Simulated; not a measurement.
Starting geometry of a relaxation of a model of amorphous Si30O68 on 4H silicon carbide (0001), as a relaxation without the moments of this run left it. It is a model cell: composition and starting density were chosen by hand.

```
CELL_PARAMETERS angstrom
      9.28226     0.00000     0.00000
      0.00000    10.71824     0.00000
      0.00000     0.00000    27.97793
ATOMIC_POSITIONS crystal
  C  0.99100 0.16783 0.01198
  C  0.15798 0.43472 0.01104
  C  0.98712 0.66368 0.02323
  C  0.15751 0.91315 0.01190
  C  0.32678 0.17044 0.01551
  C  0.50764 0.41311 0.01074
  C  0.34005 0.67087 0.01370
  C  0.49711 0.91484 0.01229
  C  0.66022 0.17365 0.01505
  C  0.82990 0.41797 0.02364
  C  0.66084 0.67156 0.01869
  C  0.84295 0.91502 0.01363
  C  0.99706 0.00300 0.10699
  C  0.15919 0.25689 0.10326
  C  0.99674 0.50142 0.10992
  C  0.16184 0.75091 0.10486
  C  0.32786 0.00072 0.10282
  C  0.49521 0.25381 0.10629
  C  0.33091 0.50270 0.10292
  C  0.49400 0.75431 0.10858
  C  0.66390 0.00241 0.10223
  C  0.82906 0.25076 0.10804
  C  0.66078 0.50426 0.10716
  C  0.82658 0.75447 0.10906
  C  0.16078 0.08805 0.19579
  C  0.99478 0.33634 0.19786
  C  0.16170 0.58727 0.19667
  C  0.99462 0.83654 0.19722
  C  0.49382 0.08570 0.19510
  C  0.32632 0.33715 0.19571
  C  0.49252 0.58653 0.19680
  C  0.32486 0.83738 0.19668
  C  0.82646 0.08557 0.19660
  C  0.66104 0.33665 0.19702
  C  0.82722 0.58744 0.19783
  C  0.65929 0.83730 0.19715
  C  0.99122 0.00359 0.28725
  C  0.16081 0.25327 0.28771
  C  0.99265 0.50518 0.28793
  C  0.15783 0.75321 0.28796
  C  0.32456 0.00429 0.28666
  C  0.49301 0.25374 0.28621
  C  0.32427 0.50244 0.28619
  C  0.48958 0.75360 0.28679
  C  0.65840 0.00343 0.28609
  C  0.82888 0.25438 0.28703
  C  0.65971 0.50473 0.28614
  C  0.82498 0.75553 0.28784
  C  0.99610 0.16748 0.37924
  C  0.15577 0.41937 0.37838
  C  0.98528 0.67363 0.38095
  C  0.15488 0.92012 0.37766
  C  0.33067 0.17089 0.37991
  C  0.49341 0.42539 0.37472
  C  0.32082 0.66332 0.37819
  C  0.48955 0.92213 0.37642
  C  0.66511 0.17100 0.37372
  C  0.82317 0.42364 0.37846
  C  0.65366 0.67259 0.37579
  C  0.81778 0.92424 0.38096
  Si 0.00257 0.00049 0.04028
  Si 0.16867 0.25866 0.03235
  Si 0.99127 0.49778 0.04325
  Si 0.16375 0.74944 0.03633
  Si 0.32560 0.00561 0.03151
  Si 0.48734 0.24921 0.03866
  Si 0.33796 0.50084 0.03277
  Si 0.49664 0.75472 0.04271
  Si 0.66713 0.00209 0.03160
  Si 0.82700 0.25701 0.04030
  Si 0.66675 0.50049 0.03870
  Si 0.82746 0.75375 0.04257
  Si 0.16450 0.08895 0.12666
  Si 0.99554 0.33519 0.12989
  Si 0.16416 0.58527 0.12827
  Si 0.99640 0.83583 0.12918
  Si 0.49433 0.08507 0.12593
  Si 0.32721 0.33696 0.12708
  Si 0.49415 0.58565 0.12881
  Si 0.32547 0.83804 0.12836
  Si 0.82801 0.08511 0.12832
  Si 0.66150 0.33640 0.12892
  Si 0.82816 0.58614 0.13010
  Si 0.66095 0.83889 0.12935
  Si 0.99366 0.00373 0.21885
  Si 0.16128 0.25340 0.21928
  Si 0.99437 0.50393 0.21954
  Si 0.16009 0.75304 0.21969
  Si 0.32633 0.00426 0.21835
  Si 0.49297 0.25293 0.21783
  Si 0.32618 0.50292 0.21872
  Si 0.49131 0.75359 0.21882
  Si 0.65961 0.00319 0.21862
  Si 0.82815 0.25311 0.21907
  Si 0.66022 0.50352 0.21879
  Si 0.82681 0.75453 0.21960
  Si 0.99484 0.16908 0.31024
  Si 0.15857 0.42013 0.31014
  Si 0.98999 0.67176 0.31121
  Si 0.15748 0.92057 0.30968
  Si 0.32737 0.16994 0.30999
  Si 0.49270 0.42267 0.30772
  Si 0.32351 0.66703 0.30972
  Si 0.49137 0.92136 0.30869
  Si 0.66180 0.16987 0.30727
  Si 0.82512 0.42189 0.30972
  Si 0.65723 0.67116 0.30862
  Si 0.82303 0.92212 0.31083
  Si 0.98883 0.00028 0.40216
  Si 0.16091 0.25333 0.40095
  Si 0.99031 0.50508 0.40077
  Si 0.15688 0.75246 0.39962
  Si 0.32290 0.00113 0.39978
  Si 0.50447 0.26031 0.39324
  Si 0.32588 0.49311 0.40167
  Si 0.48606 0.75404 0.39604
  Si 0.64857 0.01242 0.40114
  Si 0.82920 0.25544 0.39728
  Si 0.65554 0.50963 0.40019
  Si 0.81218 0.75723 0.40150
  Si 0.44209 0.22573 0.86945
  Si 0.69730 0.65362 0.49463
  Si 0.63980 0.08219 0.68821
  Si 0.92597 0.06631 0.75407
  Si 0.97106 0.99637 0.51896
  Si 0.30073 0.31941 0.49210
  Si 0.51569 0.75030 0.94189
  Si 0.87005 0.70511 0.66886
  Si 0.01423 0.28492 0.82385
  Si 0.95793 0.51627 0.51607
  Si 0.15065 0.89622 0.78249
  Si 0.32403 0.82939 0.47880
  Si 0.55784 0.79126 0.66567
  Si 0.56551 0.17490 0.48884
  Si 0.85016 0.25088 0.51267
  Si 0.81447 0.46836 0.87914
  Si 0.22022 0.49685 0.57423
  Si 0.59372 0.35384 0.95327
  Si 0.43858 0.71951 0.56713
  Si 0.61061 0.67334 0.83682
  Si 0.21271 0.42244 0.75255
  Si 0.85801 0.81413 0.77813
  Si 0.39253 0.18431 0.75880
  Si 0.37387 0.68605 0.75436
  Si 0.96388 0.91969 0.59702
  Si 0.86514 0.16463 0.64759
  Si 0.07029 0.87938 0.95255
  Si 0.18471 0.06548 0.87245
  Si 0.04863 0.59753 0.93756
  Si 0.02164 0.43275 0.66131
  O  0.98386 0.16906 0.96584
  O  0.60112 0.93535 0.68339
  O  0.55459 0.28594 0.44893
  O  0.01900 0.80584 0.80173
  O  0.68601 0.21147 0.52927
  O  0.33542 0.44934 0.45987
  O  0.35684 0.58962 0.58178
  O  0.92505 0.56124 0.66260
  O  0.69079 0.14793 0.63719
  O  0.15722 0.45089 0.62586
  O  0.46705 0.79791 0.61652
  O  0.35090 0.33436 0.74250
  O  0.21165 0.98000 0.82564
  O  0.31885 0.97397 0.45897
  O  0.11218 0.74089 0.92808
  O  0.36938 0.67709 0.96156
  O  0.47957 0.33158 0.90677
  O  0.94969 0.19615 0.78092
  O  0.17896 0.75807 0.45883
  O  0.14631 0.47804 0.95956
  O  0.27926 0.81334 0.76080
  O  0.96192 0.80241 0.63418
  O  0.47172 0.71552 0.70711
  O  0.47821 0.65508 0.79945
  O  0.46800 0.76210 0.45512
  O  0.73212 0.76008 0.81124
  O  0.48656 0.23236 0.81551
  O  0.53992 0.73833 0.88436
  O  0.77299 0.76007 0.45979
  O  0.61604 0.04590 0.45993
  O  0.87417 0.35061 0.84752
  O  0.08191 0.40306 0.71411
  O  0.54815 0.16451 0.72378
  O  0.92596 0.30517 0.64697
  O  0.84045 0.92947 0.55347
  O  0.34561 0.11491 0.88962
  O  0.89188 0.89827 0.96409
  O  0.87328 0.75081 0.72491
  O  0.65507 0.68136 0.96647
  O  0.90744 0.37951 0.53632
  O  0.84482 0.25654 0.45540
  O  0.81493 0.96469 0.77630
  O  0.98455 0.97943 0.46189
  O  0.07537 0.99162 0.74219
  O  0.65165 0.20850 0.96473
  O  0.09463 0.57076 0.54567
  O  0.09493 0.93818 0.55691
  O  0.09411 0.19191 0.86137
  O  0.96388 0.05214 0.62845
  O  0.82991 0.61101 0.52893
  O  0.92570 0.63271 0.97619
  O  0.72703 0.42483 0.92635
  O  0.26335 0.56883 0.74923
  O  0.40300 0.19796 0.50981
  O  0.13284 0.38543 0.80366
  O  0.95956 0.55079 0.89045
  O  0.50294 0.89794 0.95911
  O  0.96232 0.14531 0.53049
  O  0.25881 0.37121 0.54490
  O  0.70281 0.71308 0.65284
  O  0.58214 0.68871 0.53657
  O  0.11110 0.97882 0.91129
  O  0.69452 0.54332 0.84720
  O  0.65197 0.53536 0.45944
  O  0.99465 0.50658 0.45963
  O  0.33811 0.81282 0.53574
  O  0.82918 0.10782 0.70523
  O  0.17055 0.25441 0.46054
```

These are PBE, scalar-relativistic without spin-orbit coupling (plane waves to 420 eV, PAW) values and carry that method's errors. Sampling: a 2×1×1 Γ-centred mesh; Fermi-Dirac width 0.01 eV; collinear spin, started from moments on atoms (at the end a net moment of 2.0 μB). The cell may change along c alone.

Neighbours within C-C 1.78 Å, C-Si 2.19 Å, C-O 1.70 Å, Si-Si 2.60 Å, Si-O 1.98 Å, O-O 1.58 Å count as bonded. Two cations that share two anions don't count as bonded, nor two that share one unless they lie closer than C-C 1.63 Å, C-Si 2.00 Å, Si-Si 2.38 Å.

### Question
What does the relaxation do?

### Answer
The energy falls by 0 meV/atom in 10 steps, and the largest force component goes from 0.40 to 0.030 eV/Å. The calculation finished and met its thresholds. The volume changes by +0.1 %, to 2785.1 Å³ (the energy change holds a step of up to some meV/atom where a fresh plane-wave basis is taken at the new cell). Stress components of up to 0.9 GPa stay. Mean coordination at one set of cut-offs (metal atoms count anions alone where O, N, F or Cl are present; crystal and film together): C 3.97 to 3.97, Si 3.98 to 3.98, O 2.00 to 2.00.

### Question
Which 12 atoms move most, and how (Å, apart from the cell's own change and a common shift)?

### Answer

```csv
atom,dx,dy,dz
C1,0.05,0.03,0.02
C10,0.02,-0.02,0.05
O201,0.01,-0.06,0.02
Si70,0.00,-0.06,0.00
O151,-0.05,-0.01,0.01
O202,0.01,0.00,0.05
Si63,0.04,0.01,0.01
O213,-0.02,-0.01,0.03
O195,-0.03,0.00,-0.01
Si61,-0.03,0.02,0.00
O187,-0.01,-0.03,0.01
O168,-0.03,0.00,0.01
```
